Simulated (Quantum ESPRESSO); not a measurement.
Input and output of a zone-centre phonon calculation for TiPt (Pm-3m, 2 atoms in the cell) (Quantum ESPRESSO).

Computed with LDA (PZ), GBRV 1.5 ultrasoft (LDA) pseudopotentials (plane waves; Quantum ESPRESSO 7.5).

```
TiPt
1.0
    3.19520     0.00000     0.00000
    0.00000     3.19520     0.00000
    0.00000     0.00000     3.19520
Ti Pt
1 1
Direct
  0.50000   0.50000   0.50000
  0.00000   0.00000   0.00000
```

Reference input (self-consistent single point, DFT, LDA (PZ), plane waves, GBRV 1.5 ultrasoft (LDA) pseudopotentials): ecutwfc = 50 Ry; ecutrho = 400 Ry; occupations = smearing; smearing = fd; degauss = 0.0073499 Ry; potentials = {Ti: ti_lda_v1.4.uspp.F.UPF, Pt: pt_lda_v1.4.uspp.F.UPF}; K_POINTS = automatic 7 7 7 0 0 0; conv_thr = 1e-11 Ry; mixing_beta = 0.3. This run's input differs from it in these lines:

```diff
@@ -13,4 +13,4 @@
     ntyp = 2
-    ecutwfc = 50
-    ecutrho = 400
+    ecutwfc = 75
+    ecutrho = 600
     occupations = 'smearing'
```

Step 2 (ph.x):

```fortran
phonons at the zone centre
&INPUTPH
    prefix = 'scf'
    outdir = './tmp/'
    tr2_ph = 1.0d-14
    fildyn = 'dyn.G'
/
0.0 0.0 0.0
```

Step 3 (dynmat.x):

```fortran
&INPUT
    fildyn = 'dyn.G'
    asr = 'simple'
/
```

Output, abridged:

Output of step 1:

```
     Self-consistent Calculation

     iteration #  1     ecut=    75.00 Ry     beta= 0.30

     negative rho (up, down):  1.725E-01 0.000E+00

     total energy              =    -325.22037649 Ry
     estimated scf accuracy    <      14.14621396 Ry

     iteration #  2     ecut=    75.00 Ry     beta= 0.30

     negative rho (up, down):  1.736E-01 0.000E+00

     total energy              =    -330.41001078 Ry
     estimated scf accuracy    <       5.85677195 Ry

     iteration #  3     ecut=    75.00 Ry     beta= 0.30

     negative rho (up, down):  1.723E-01 0.000E+00

     total energy              =    -329.60671780 Ry
     estimated scf accuracy    <       2.03966740 Ry

   [... 18 blocks of this kind left out ...]

     iteration # 22     ecut=    75.00 Ry     beta= 0.30

     negative rho (up, down):  1.677E-01 0.000E+00

     total energy              =    -330.15908296 Ry
     estimated scf accuracy    <          6.4E-11 Ry

     iteration # 23     ecut=    75.00 Ry     beta= 0.30

     negative rho (up, down):  1.677E-01 0.000E+00
     End of self-consistent calculation

     the Fermi energy is    17.5357 ev

!    total energy              =    -330.15908296 Ry
     estimated scf accuracy    <          6.9E-12 Ry
     smearing contrib. (-TS)   =      -0.00619333 Ry
     internal energy E=F+TS    =    -330.15288963 Ry

     convergence has been achieved in  23 iterations

     negative rho (up, down):  1.677E-01 0.000E+00

     Forces acting on atoms (cartesian axes, Ry/au):

     atom    1 type  1   force =     0.00000000    0.00000000    0.00000000
     atom    2 type  2   force =     0.00000000    0.00000000    0.00000000

     Total force =     0.000000     Total SCF correction =     0.000000

     negative rho (up, down):  1.677E-01 0.000E+00
          total   stress  (Ry/bohr**3)                   (kbar)     P=     -139.27
  -0.00094673   0.00000000   0.00000000         -139.27        0.00        0.00
   0.00000000  -0.00094673   0.00000000            0.00     -139.27        0.00
   0.00000000   0.00000000  -0.00094673            0.00        0.00     -139.27

   JOB DONE.
```

Output of step 2:

```
     Reading xml data from directory:

     ./tmp/scf.save/

     G-vector sticks info
     --------------------
     sticks:   dense  smooth     PW     G-vecs:    dense   smooth      PW
     Sum        1749     877    261                54795    19381    3119

     negative rho (up, down):  1.677E-01 0.000E+00
     Reading collected, re-writing distributed wavefunctions in ./tmp/

     Number and degeneracy of irreps per q-point
       N         xq(1)         xq(2)         xq(3)   N irreps
       1   0.000000000   0.000000000   0.000000000       2
        3   3

     Calculation of q =    0.0000000   0.0000000   0.0000000

     phonons at the zone centre

     bravais-lattice index     =            1
     lattice parameter (alat)  =       6.0380  a.u.
   [... lines left out ...]
     Q(r) pseudized with  8 coefficients,  rinner =    1.300   1.300   1.300
                                                       1.300   1.300

     Mode symmetry, O_h (m-3m)  point group:

     Atomic displacements:
     There are    2 irreducible representations

     Representation     1      3 modes -  To be done

     Representation     2      3 modes -  To be done

     Alpha used in Ewald sum =   2.8000

     negative rho (up, down):  1.677E-01 0.000E+00
     Representation #   1 modes #   1   2   3

     Self-consistent Calculation

      iter #   1   av.it.:   7.2
      thresh= 1.000E-02 alpha_mix =  0.700 |ddv_scf|^2 =  3.196E-06

      iter #   2   av.it.:  12.3
      thresh= 1.788E-04 alpha_mix =  0.700 |ddv_scf|^2 =  1.144E-06

   [... 3 blocks of this kind left out ...]

      iter #   6   av.it.:  13.0
      thresh= 9.467E-08 alpha_mix =  0.700 |ddv_scf|^2 =  1.025E-15
     End of self-consistent calculation

     Convergence has been achieved

     Representation #   2 modes #   4   5   6

     Self-consistent Calculation

      iter #   1   av.it.:   6.7
      thresh= 1.000E-02 alpha_mix =  0.700 |ddv_scf|^2 =  1.911E-06

      iter #   2   av.it.:  12.3
      thresh= 1.382E-04 alpha_mix =  0.700 |ddv_scf|^2 =  4.553E-07

   [... 3 blocks of this kind left out ...]

      iter #   6   av.it.:  12.6
      thresh= 7.790E-08 alpha_mix =  0.700 |ddv_scf|^2 =  3.440E-15

     End of self-consistent calculation

     Convergence has been achieved

     Number of q in the star =    1
     List of q in the star:
          1   0.000000000   0.000000000   0.000000000

     Diagonalizing the dynamical matrix

     q = (    0.000000000   0.000000000   0.000000000 )

 **************************************************************************
   [... lines left out ...]
     freq (    3) =      -0.434362 [THz] =     -14.488761 [cm-1]
     freq (    4) =       2.855640 [THz] =      95.253899 [cm-1]
     freq (    5) =       2.855640 [THz] =      95.253899 [cm-1]
     freq (    6) =       2.855640 [THz] =      95.253899 [cm-1]
 **************************************************************************

     Mode symmetry, O_h (m-3m)  point group:

     freq (   1-   3) =        -14.5  [cm-1]   --> T_1u G_15  G_4- I
     freq (   4-   6) =         95.3  [cm-1]   --> T_1u G_15  G_4- I
   JOB DONE.
```

Output of step 3:

```
     diagonalizing the dynamical matrix ...

 q =      0.00000000     0.00000000     0.00000000
 **************************************************************************
     freq (    1) =      -0.000000 [THz] =      -0.000001 [cm-1]
 (  0.036384  -0.000000    -0.193600   0.000000    -0.679114   0.000000   )
 (  0.036384  -0.000000    -0.193600   0.000000    -0.679114   0.000000   )
     freq (    2) =       0.000000 [THz] =       0.000001 [cm-1]
 ( -0.683263   0.000000     0.162143   0.000000    -0.082830   0.000000   )
 ( -0.683263   0.000000     0.162143   0.000000    -0.082830   0.000000   )
     freq (    3) =       0.000000 [THz] =       0.000002 [cm-1]
 ( -0.178402   0.000000    -0.660476   0.000000     0.178728   0.000000   )
 ( -0.178402   0.000000    -0.660476   0.000000     0.178728   0.000000   )
     freq (    4) =       2.933400 [THz] =      97.847681 [cm-1]
 (  0.000000   0.000000     0.000000   0.000000    -0.971192   0.000000   )
 (  0.000000   0.000000     0.000000   0.000000     0.238298   0.000000   )
     freq (    5) =       2.933400
     Polarizability (A^3 units)
     multiply by 1.000000 for Clausius-Mossotti correction
         0.000000    0.000000    0.000000
         0.000000    0.000000    0.000000
         0.000000    0.000000    0.000000

     IR activities are in (D/A)^2/amu units

# mode   [cm-1]    [THz]      IR
    1     -0.00   -0.0000    0.0000
    2      0.00    0.0000    0.0000
    3      0.00    0.0000    0.0000
    4     97.85    2.9334    0.0000
    5     97.85    2.9334    0.0000
    6     97.85    2.9334    0.0000

   JOB DONE.
```

The run converged in 23 iterations. 

Summary of the result:
| Quantity | Value |
|---|---|
| Free energy E − TS | -4492.0432 eV |
| Fermi level (on the code's own zero) | 17.54 eV |
| Pressure | -13.93 GPa |
| Zone-centre frequencies (cm⁻¹; negative means imaginary) | 0, 0, 0, 98, 98, 98 |

The starting cell comes from a database of computed structures (which also holds hypothetical and non-ambient phases and stackings), without a prior relaxation at this level. Its lattice was rescaled by up to half a per cent. Spin polarisation is off.
